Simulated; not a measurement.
Mg_Al+V_O in corundum: one set of geometries, relaxed with PBE, evaluated (PAW, plane waves to 420 eV, 500 eV under r2SCAN) with PBE, r2SCAN.

Cell and caveats: 120-site cell; 2×2×2 Γ-centred k-points; start: the Al site; O 1.99 Å away; charged states image-corrected; finite-size errors of tenths of an eV; relaxed from one start, so a lower configuration may exist; flagged in the runs: a host whose relaxation on this sampling wasn't shown to rest.

```csv
quantity,PBE,r2SCAN
host gap (eV),5.85,(withheld)
ε(+1/0) above the VBM (eV),2.88,(withheld)
"neutral formation energy against fcc Al, hcp Mg, O2 molecule in a box (eV)",7.05,(withheld)
largest moment on one atom at charge 0 (μB),0.03,(withheld)
```

Task: Given the lower rungs, what does r2SCAN give?

Result: 
- host gap (eV), r2SCAN: 6.73
- ε(+1/0) above the VBM (eV), r2SCAN: 3.21
- neutral formation energy against fcc Al, hcp Mg, O2 molecule in a box (eV), r2SCAN: 7.59
- largest moment on one atom at charge 0 (μB), r2SCAN: 0.03

The program is a first-principles code.
